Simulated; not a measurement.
Starting geometry of a relaxation of a model of amorphous Ti18O42 on silicon (001), as a machine-learned potential (CHGNet) left it. It is a model cell: composition and starting density were chosen by hand.

```yaml
crystal:
  lattice:
    - [7.73575, 0.00000, 0.00000]
    - [0.00000, 7.73575, 0.00000]
    - [0.00000, 0.00000, 22.41607]
  atoms:
    - { symbol: Si, position: [0.29012, 0.30906, 0.99712] }
    - { symbol: Si, position: [0.16423, 0.79120, 0.96273] }
    - { symbol: Si, position: [0.70741, 0.25514, 0.00927] }
    - { symbol: Si, position: [0.77315, 0.68764, 0.00118] }
    - { symbol: Si, position: [0.23842, 0.98824, 0.07549] }
    - { symbol: Si, position: [0.25460, 0.52056, 0.07255] }
    - { symbol: Si, position: [0.72877, 0.01737, 0.07501] }
    - { symbol: Si, position: [0.74950, 0.48716, 0.07712] }
    - { symbol: Si, position: [0.98429, 0.99108, 0.13448] }
    - { symbol: Si, position: [0.00444, 0.49615, 0.13302] }
    - { symbol: Si, position: [0.48480, 0.01133, 0.13708] }
    - { symbol: Si, position: [0.49570, 0.50845, 0.13520] }
    - { symbol: Si, position: [0.99366, 0.25034, 0.19479] }
    - { symbol: Si, position: [0.99077, 0.74472, 0.19545] }
    - { symbol: Si, position: [0.48859, 0.26276, 0.19800] }
    - { symbol: Si, position: [0.49156, 0.75800, 0.19591] }
    - { symbol: Si, position: [0.23461, 0.26295, 0.25864] }
    - { symbol: Si, position: [0.24176, 0.75873, 0.25670] }
    - { symbol: Si, position: [0.74582, 0.26554, 0.25707] }
    - { symbol: Si, position: [0.73922, 0.75962, 0.25656] }
    - { symbol: Si, position: [0.23737, 0.00811, 0.31864] }
    - { symbol: Si, position: [0.23195, 0.51840, 0.32084] }
    - { symbol: Si, position: [0.73946, 0.01253, 0.31711] }
    - { symbol: Si, position: [0.74322, 0.51902, 0.32098] }
    - { symbol: Si, position: [0.98670, 0.99296, 0.37635] }
    - { symbol: Si, position: [0.98754, 0.57059, 0.38255] }
    - { symbol: Si, position: [0.48888, 0.04914, 0.37506] }
    - { symbol: Si, position: [0.48641, 0.49931, 0.37662] }
    - { symbol: Ti, position: [0.19044, 0.66841, 0.70349] }
    - { symbol: Ti, position: [0.08303, 0.76962, 0.84284] }
    - { symbol: Ti, position: [0.75041, 0.43931, 0.89278] }
    - { symbol: Ti, position: [0.78890, 0.87341, 0.76410] }
    - { symbol: Ti, position: [0.04489, 0.29364, 0.50081] }
    - { symbol: Ti, position: [0.93461, 0.98734, 0.64126] }
    - { symbol: Ti, position: [0.64160, 0.28357, 0.77786] }
    - { symbol: Ti, position: [0.00018, 0.89814, 0.49626] }
    - { symbol: Ti, position: [0.60184, 0.57161, 0.70608] }
    - { symbol: Ti, position: [0.52005, 0.94716, 0.64610] }
    - { symbol: Ti, position: [0.23205, 0.22381, 0.72198] }
    - { symbol: Ti, position: [0.78319, 0.29718, 0.58587] }
    - { symbol: Ti, position: [0.29985, 0.45873, 0.86378] }
    - { symbol: Ti, position: [0.00403, 0.45828, 0.78233] }
    - { symbol: Ti, position: [0.48288, 0.29369, 0.47571] }
    - { symbol: Ti, position: [0.44495, 0.79500, 0.49320] }
    - { symbol: Ti, position: [0.87135, 0.64321, 0.60094] }
    - { symbol: Ti, position: [0.01734, 0.15525, 0.88190] }
    - { symbol: O, position: [0.70805, 0.11195, 0.63251] }
    - { symbol: O, position: [0.63438, 0.06202, 0.75047] }
    - { symbol: O, position: [0.79657, 0.42779, 0.73246] }
    - { symbol: O, position: [0.41551, 0.74135, 0.68503] }
    - { symbol: O, position: [0.49399, 0.87030, 0.57050] }
    - { symbol: O, position: [0.24775, 0.61027, 0.79730] }
    - { symbol: O, position: [0.99925, 0.73467, 0.75355] }
    - { symbol: O, position: [0.97450, 0.78593, 0.40862] }
    - { symbol: O, position: [0.48422, 0.55958, 0.45157] }
    - { symbol: O, position: [0.49716, 0.26251, 0.98553] }
    - { symbol: O, position: [0.13336, 0.43527, 0.69784] }
    - { symbol: O, position: [0.48914, 0.27387, 0.38909] }
    - { symbol: O, position: [0.99687, 0.09932, 0.44341] }
    - { symbol: O, position: [0.25660, 0.66599, 0.91197] }
    - { symbol: O, position: [0.67372, 0.49916, 0.62262] }
    - { symbol: O, position: [0.48902, 0.00886, 0.45019] }
    - { symbol: O, position: [0.12883, 0.95364, 0.91580] }
    - { symbol: O, position: [0.52906, 0.38264, 0.85191] }
    - { symbol: O, position: [0.67396, 0.61570, 0.94141] }
    - { symbol: O, position: [0.20915, 0.80370, 0.50213] }
    - { symbol: O, position: [0.69345, 0.28326, 0.51145] }
    - { symbol: O, position: [0.68820, 0.87157, 0.01946] }
    - { symbol: O, position: [0.91241, 0.95554, 0.83184] }
    - { symbol: O, position: [0.07083, 0.76818, 0.63476] }
    - { symbol: O, position: [0.75430, 0.80629, 0.66905] }
    - { symbol: O, position: [0.82887, 0.24886, 0.94435] }
    - { symbol: O, position: [0.45913, 0.38267, 0.72825] }
    - { symbol: O, position: [0.64026, 0.70327, 0.77864] }
    - { symbol: O, position: [0.27792, 0.83129, 0.02242] }
    - { symbol: O, position: [0.93277, 0.58393, 0.85938] }
    - { symbol: O, position: [0.98003, 0.08641, 0.56252] }
    - { symbol: O, position: [0.00303, 0.45902, 0.44556] }
    - { symbol: O, position: [0.17810, 0.27328, 0.81202] }
    - { symbol: O, position: [0.34590, 0.09477, 0.66449] }
    - { symbol: O, position: [0.01886, 0.08598, 0.70695] }
    - { symbol: O, position: [0.98537, 0.43862, 0.57350] }
    - { symbol: O, position: [0.97871, 0.71461, 0.98372] }
    - { symbol: O, position: [0.27982, 0.27807, 0.51398] }
    - { symbol: O, position: [0.18941, 0.14817, 0.02866] }
    - { symbol: O, position: [0.84874, 0.28164, 0.82898] }
    - { symbol: O, position: [0.83271, 0.75860, 0.53290] }
    - { symbol: O, position: [0.19732, 0.32327, 0.92914] }
```

Calculation: PBE, scalar-relativistic without spin-orbit coupling (plane waves to 420 eV, PAW). Sampling: a 2×2×1 Γ-centred mesh; Fermi-Dirac width 0.05 eV; no spin polarisation. The cell may change along c alone.

Bonds are counted up to Si-Si 2.60 Å, Si-Ti 2.78 Å, Si-O 1.94 Å, Ti-Ti 3.12 Å, Ti-O 2.52 Å, O-O 1.58 Å. Two cations that share two anions don't count as bonded, nor two that share one unless they lie closer than Si-Si 2.38 Å, Si-Ti 2.71 Å, Ti-Ti 3.04 Å.

Problem. What does the relaxation do?

Solution. The energy falls by 26 meV/atom in 29 steps, and the largest force component goes from 1.95 to 0.027 eV/Å. The run converged. The volume changes by +1.0 %, to 1354.5 Å³ (the energy change holds a step of up to some meV/atom where a fresh plane-wave basis is taken at the new cell). Stress components of up to 1.5 GPa stay. Mean coordination at one set of cut-offs (metal atoms count anions alone where O, N, F or Cl are present; crystal and film together): Si 3.96 to 3.96, Ti 5.22 to 4.94, O 2.79 to 2.67. A later run seeded with moments kept them and lay lower, so this end isn't the lowest state found.

Problem. Which 12 atoms move most, and how (Å, apart from the cell's own change and a common shift)?

Solution. 
| atom | dx | dy | dz |
|---|---|---|---|
| O79 | 0.03 | -0.71 | -0.40 |
| O75 | 0.13 | 0.69 | -0.39 |
| Ti43 | -0.16 | 0.67 | 0.20 |
| O63 | 0.40 | -0.28 | -0.46 |
| O72 | -0.20 | 0.46 | 0.41 |
| O85 | -0.07 | 0.33 | 0.51 |
| O60 | 0.25 | -0.27 | 0.48 |
| O81 | 0.16 | 0.03 | -0.56 |
| Ti42 | 0.19 | -0.46 | 0.26 |
| O52 | -0.12 | -0.41 | 0.34 |
| Si6 | -0.16 | 0.51 | 0.05 |
| Si3 | -0.18 | 0.37 | 0.34 |
